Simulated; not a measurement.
A structure of (Ba,Pb)TiO3 alloy cell BaPbTi2O6 (perovskite start) off equilibrium:

```
CELL_PARAMETERS angstrom
      3.95514     4.27084     0.01405
     -3.95467     4.27122     0.01414
      0.00026     0.02452     7.92954
ATOMIC_POSITIONS crystal
  Pb 0.95014 0.95066 0.99305
  Pb 0.95014 0.95066 0.49305
  Ba 0.49397 0.49452 0.99811
  Ba 0.49397 0.49452 0.49811
  Ti 0.47200 0.98948 0.24620
  Ti 0.47200 0.98948 0.74620
  Ti 0.98905 0.47264 0.24621
  Ti 0.98905 0.47264 0.74621
  O  0.52113 0.00873 0.00062
  O  0.52113 0.00873 0.50062
  O  0.00818 0.52164 0.00062
  O  0.00818 0.52164 0.50062
  O  0.26558 0.77715 0.24965
  O  0.26558 0.77715 0.74965
  O  0.77653 0.26601 0.24965
  O  0.77653 0.26601 0.74965
  O  0.27056 0.27109 0.25065
  O  0.27056 0.27109 0.75065
  O  0.75970 0.76022 0.25191
  O  0.75970 0.76022 0.75192
```

Level of theory: PBE (plane waves to 420 eV, PAW). Spin–orbit coupling is left out; the runs are not spin-polarised. Its k-point mesh 4×4×3, Fermi–Dirac width 0.01 eV.

Task: What forces act on the atoms (eV/Å, in the order given), and what is the pressure?

Result: 
```tsv
atom	Fx	Fy	Fz
Pb1	-0.007	0.028	0.032
Pb2	-0.007	0.028	0.032
Ba3	0.005	-0.018	-0.005
Ba4	0.005	-0.018	-0.005
Ti5	-0.018	-0.166	-0.011
Ti6	-0.018	-0.166	-0.011
Ti7	0.019	-0.213	-0.011
Ti8	0.019	-0.213	-0.011
O9	-0.017	-0.020	0.015
O10	-0.017	-0.020	0.015
O11	0.018	-0.015	0.015
O12	0.018	-0.015	0.015
O13	0.089	0.168	0.000
O14	0.089	0.168	0.000
O15	-0.088	0.205	-0.001
O16	-0.088	0.205	-0.001
O17	-0.004	0.033	-0.006
O18	-0.004	0.033	-0.006
O19	0.002	-0.002	-0.028
O20	0.002	-0.002	-0.028
```

Pressure: -0.55 GPa.
